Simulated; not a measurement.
The parent structure is Mg in the hcp (Mg type) structure (space group P6_3/mmc, No. 194; a = 3.173 Å, c = 5.183 Å).

The other end (x = 1) is Ba in the hcp (Mg type) structure (space group P6_3/mmc, No. 194; known for Ba under pressure, here relaxed at zero pressure): 66.23 Å³/atom, gap zero; the ambient phase of Ba is bcc.

Method: r2SCAN, no SOC.

Base values:

| Item | Result |
|---|---|
| Volume per atom | 22.59 Å³ |

Modification: a fraction x = 0.167 of the Mg sites is given to Ba, ordered in a cell of 6 atoms (starting symmetry P-6m2) and fully relaxed.

Tabulated Pauling electronegativity and covalent radius: Mg 1.31, 1.41 Å; Ba 0.89, 2.15 Å.

Starting cell:

```xyz
6
Lattice="-1.7412 -3.0158 0.0000 -1.7412 3.0158 0.0000 0.0000 0.0000 -17.0636" Properties=species:S:1:pos:R:3 pbc="T T T"
Ba    -1.7412    -1.0053   -12.7977
Mg    -1.7412    -1.0053    -7.1098
Mg    -1.7412    -1.0053    -1.4220
Mg    -1.7412     1.0053   -15.6416
Mg    -1.7412     1.0053    -9.9538
Mg    -1.7412     1.0053    -4.2659
```

What does the calculation give for the mixing energy and volume per atom after the change?

The mixing energy comes out as +0.13 eV/atom (to 0.01 eV only: unlike meshes or grids) (against hcp Mg and hcp Ba, not bcc Ba); the volume per atom rises by 3.895 Å³ (22.59 Å³ → 26.49 Å³).

These are small ordered cells, not random alloys; other orderings at the same x differ. Whether these cells are dynamically stable was not tested.
